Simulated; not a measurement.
Take C in the diamond structure (space group Fd-3m, No. 227; a = 3.572 Å) as the base. Axes: x, y, z lie along the cube axes.

All numbers come from PBE, PAW, 420 eV (spin-orbit coupling left out).

The change: tensor shear ε_xy = +1.01 % (engineering shear γ = 0.0202), atoms relaxed at fixed cell.

Question: Predict the stress tensor and what it implies for the stiffness.

Answer: Stress of the strained cell less that of the base (GPa, compression positive):
```
   0.28  -11.27    0.00
 -11.27    0.28    0.00
   0.00    0.00    0.03
```

Then −Δσ/γ with γ = 2ε = 0.0202 gives relaxed-ion elastic constants: C66 ≈ 558 GPa.

As a check, the harmonic strain energy −½ V₀ Δσ:ε is 4.0 meV/atom; the computed energy rise is 4.0 meV/atom.

No phonon test of stability was made.
